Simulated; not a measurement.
# A computed series for BeS: response to strain

Start from BeS in the zinc blende structure (space group F-43m, No. 216; a = 4.838 Å). Axes: x, y, z lie along the cube axes.

Strains are applied to the cell and any free atomic positions relax.

Calculations: unnamed code, PBEsol, PAW, cutoff 420 eV, no SOC.

Candidates:
(a) uniaxial strain ε_xx = −2.57 %
(b) tensor shear ε_xy = −0.92 %
(c) uniaxial strain ε_xx = −3.81 %

Notes on the quantities. energy relative to the base: free energy F.

**Question.** Order them by energy relative to the base, lowest first.

**Answer.** (b) tensor shear ε_xy = −0.92 % (+1.2 meV/atom), (a) uniaxial strain ε_xx = −2.57 % (+4.8 meV/atom), (c) uniaxial strain ε_xx = −3.81 % (+11 meV/atom)

No phonon test of stability was made.
